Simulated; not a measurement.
Input and output of a self-consistent single point for Y2In (P3m1, 6 atoms in the cell) (unnamed code).

Level of theory: PBEsol, default PAW files made with PBE (plane waves; the unnamed code).

The change in words: lattice scaled by 0.98; kpoints.mp_grid.grid: 5 5 3 → 4 4 3. Reference geometry:
```
CELL_PARAMETERS angstrom
      5.37801     0.00000     0.00000
     -2.68900     4.65749     0.00000
      0.00000     0.00000     6.75005
ATOMIC_POSITIONS crystal
  Y  0.00000 0.00000 0.00741
  Y  0.00000 0.00000 0.50000
  Y  0.33333 0.66667 0.75000
  Y  0.66667 0.33333 0.25000
  In 0.33333 0.66667 0.25000
  In 0.66667 0.33333 0.75000
```
Moments meant for the start (each program seeds them in its own way; μB, in the order of the atoms Y Y Y Y In In): 1.0 1.0 0.0 0.0 0.0 0.0.

Reference input (self-consistent single point, DFT, PBEsol, plane waves, default PAW files made with PBE): basis.ecutwfc = 420 eV; kpoints.mp_grid.grid = 5 5 3; hamiltonian.xc = pbesol; hamiltonian.pseudopotentials = {kind: paw} (the program's default PAW files); magnetization.spin_polarized = true; scf.occupations.method = gaussian; scf.occupations.width = 0.1 eV. This run's input differs from it in these lines:

Unnamed-code input:
```diff
@@ -3,5 +3,5 @@
   lattice:
-    - [5.378007, 0.000000, 0.000000]
-    - [-2.689004, 4.657491, 0.000000]
-    - [0.000000, 0.000000, 6.750049]
+    - [5.270447, 0.000000, 0.000000]
+    - [-2.635224, 4.564341, 0.000000]
+    - [0.000000, 0.000000, 6.615048]
   atoms:
@@ -16,3 +16,3 @@
 kpoints:
-  mp_grid: { grid: [5, 5, 3] }
+  mp_grid: { grid: [4, 4, 3] }
 hamiltonian:
```

Output (repeated stretches shortened):

```
SCF iter   1: F=—  HF=-26234.116029 eV  |F-HF|=—  |Δ(HF+E_count)|=         —  Δρ=1.59e-2 (↑1.59e-2 ↓1.31e-2)  dr2=1.17e0  dr2_m=1.03e-1  M=0.756 μB ∫|m|=0.830 μB  β_m=0.30  ethr=1.66e-3  ⟨swp⟩=1.0  Hψ=3827  notcnv=0
Mixer restart at iter 1: flushing history
all-band conjugate gradients solve this SCF's bands
preconditioner: auto → Kerker (q_TF=auto, 2.379 Å⁻¹)
spin=Collinear: Kerker preconditioning applied to the charge; magnetization (m = ρ↑ − ρ↓) channel mixes plain (no charge-response kernel on spin).
   [... lines left out ...]
SCF iter  15: F=—  HF=-26233.700103 eV  |F-HF|=—  |Δ(HF+E_count)|=   3.23e-9  Δρ=5.99e-7 (↑2.87e-7 ↓5.99e-7)  dr2=1.22e-9  dr2_m=8.07e-11  M=-0.001 μB ∫|m|=0.001 μB  β_m=0.99  ethr=4.81e-12  ⟨swp⟩=3.0  Hψ=2645  notcnv=0
SCF iter  16: F=-26233.700103 eV  HF=-26233.700103 eV  |F-HF|=3.27e-11  |Δ(HF+E_count)|=   1.08e-9  Δρ=1.63e-7 (↑1.11e-7 ↓1.63e-7)  dr2=1.10e-10  dr2_m=7.41e-12  M=-0.000 μB ∫|m|=0.000 μB  ethr=1.74e-12  ⟨swp⟩=3.3  Hψ=2162  notcnv=0
SCF 1 converged in 16 iterations: F = -26233.700103 eV  dr2 = 1.10e-10
the search or the solves at the SCF's close seem to have found levels that the self-consistency loop had missed (the run counts 1) …
   [... lines left out ...]
WARN: the starting moments were not kept: the SCF closed with an absolute magnetisation of 3.0e-5 μB, where they sum to 2 μB in size (2 sites) …
Absolute magnetization: 0.0000 μB (∫|ρ↑−ρ↓|, with the PAW one-centre terms)
Free energy (F): -26233.700103 eV
Fermi energy:    11.247007 eV
   [... lines left out ...]
  atom   6  In    -0.00000000     0.00000000     0.03226514
--- Stress (GPa, compression-positive) ---
        1.748357      -0.000000       0.000000
        0.000000       1.748357      -0.000000
        0.000000      -0.000000       2.008290
  P = ⅓ Tr σ = 1.8350 GPa (18.350 kbar)
  The stress holds the Pulay correction. Without it, at fixed plane waves, as pw.x and ABINIT print it: P = 1.8222 GPa
```

The run converged in 16 iterations. Against the reference run the free energy falls by 2.6 meV/atom, the pressure goes from -1.80 to 1.84 GPa, the largest force goes from 0.231 to 0.257 eV/Å and the size of the net moment goes from 0.15 to 0.00 μB/atom. The cell and the k-mesh changed together, and both meshes are coarse for a metal: the small energy change and the loss of the weak moment may come from the mesh and can't be put down to compression alone.

The starting cell comes from a database of computed structures (which also holds hypothetical and non-ambient phases and stackings), without a prior relaxation at this level. Its lattice was rescaled by up to half a per cent. One atom was moved a little off its site on purpose. For this run, on top of that: lattice scaled by 0.98. The starting moments vanished: the run ended non-magnetic. The program warned that a starting moment was not kept. The unnamed code's pressure includes its estimate of the finite-basis (Pulay) stress.
